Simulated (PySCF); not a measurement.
PySCF 2.14.0, CAM-B3LYP/def2-svp: Cr(O)(NH)(NH2)(OSiH3) ([NH]=[Cr]([NH2])(=[O])[O][SiH3]), 12 atoms. The geometry is a generated start, not checked to be a minimum at this level.

```yaml
task: energy
method: cam-b3lyp
basis: def2-svp
mol.max_memory: 7000 MB
mf.init_guess: minao (default)
mf.DIIS: CDIIS (default)
mf.diis_space: 8 (default)
mf.conv_tol: 1e-09 (default)
mf.grids.level: 3 (default)
basis functions (reference run): 135
grid points (reference run): 154904
```

```xyz
12

Cr    -0.2496    -0.4413     0.8952
O      0.6895    -0.6700     2.1100
N     -1.1788    -1.7177     0.4728
H     -1.5880    -2.6443     0.4465
N     -1.4423     0.8359     1.3955
H     -1.2602     1.5311     2.1182
H     -2.4215     0.8936     1.1320
O      0.5933     0.0926    -0.5128
Si     1.5381     0.4532    -1.7710
H      0.8891    -0.1179    -2.9579
H      2.8564    -0.1369    -1.5093
H      1.5738     1.9219    -1.8193
```

The reference run uses exact four-centre integrals. Each setting ran once; only counts and results are compared.

Settings tried, all else as in the reference:
- COSX exchange (sgx_fit, pjs) with fitted J, mf.with_df.grids_level_i = 1, mf.with_df.grids_level_f = 4
- COSX exchange (sgx_fit, pjs) with fitted J, mf.with_df.grids_level_i = 1, mf.with_df.grids_level_f = 3
- density fitting, auxbasis = def2-universal-jfit
- density fitting
- COSX exchange (sgx_fit, pjs) with fitted J, mf.with_df.grids_level_i = 1, mf.with_df.grids_level_f = 1
- density fitting of J alone, exact K
- density fitting, auxbasis = autoaux
- COSX exchange (sgx_fit, pjs) with fitted J, mf.with_df.grids_level_i = 1, mf.with_df.grids_level_f = 2 (default)

Which settings reproduce the reference to 1.0 meV/atom in energy?

Within it: density fitting, auxbasis = autoaux; density fitting; COSX exchange (sgx_fit, pjs) with fitted J, mf.with_df.grids_level_i = 1, mf.with_df.grids_level_f = 2 (default); COSX exchange (sgx_fit, pjs) with fitted J, mf.with_df.grids_level_i = 1, mf.with_df.grids_level_f = 1; density fitting of J alone, exact K; COSX exchange (sgx_fit, pjs) with fitted J, mf.with_df.grids_level_i = 1, mf.with_df.grids_level_f = 4; COSX exchange (sgx_fit, pjs) with fitted J, mf.with_df.grids_level_i = 1, mf.with_df.grids_level_f = 3. Outside: density fitting, auxbasis = def2-universal-jfit.

```json
[
 {"setting": "density fitting, auxbasis = autoaux", "energy against the reference": "+0.020 meV/atom"},
 {"setting": "density fitting", "energy against the reference": "−0.14 meV/atom"},
 {"setting": "COSX exchange (sgx_fit, pjs) with fitted J, mf.with_df.grids_level_i = 1, mf.with_df.grids_level_f = 2 (default)", "energy against the reference": "−0.29 meV/atom"},
 {"setting": "COSX exchange (sgx_fit, pjs) with fitted J, mf.with_df.grids_level_i = 1, mf.with_df.grids_level_f = 1", "energy against the reference": "−0.29 meV/atom"},
 {"setting": "density fitting of J alone, exact K", "energy against the reference": "−0.31 meV/atom"},
 {"setting": "COSX exchange (sgx_fit, pjs) with fitted J, mf.with_df.grids_level_i = 1, mf.with_df.grids_level_f = 4", "energy against the reference": "−0.31 meV/atom"},
 {"setting": "COSX exchange (sgx_fit, pjs) with fitted J, mf.with_df.grids_level_i = 1, mf.with_df.grids_level_f = 3", "energy against the reference": "−0.32 meV/atom"},
 {"setting": "density fitting, auxbasis = def2-universal-jfit", "energy against the reference": "+1900 meV/atom"}
]
```

Total energies are compared; such shifts often cancel in part in energy differences. sgx_fit (COSX, pjs=True) fits J as well, so its difference is the sum of the grid's shift in exchange and the fit's in Coulomb. def2-universal-jfit is made for Coulomb alone and misses functions that exchange needs. No test of the SCF solution's stability was run. Also tried and not ranked: density fitting, auxbasis = def2-universal-jkfit (same energy as a listed run). The tolerance is a choice made for this comparison.
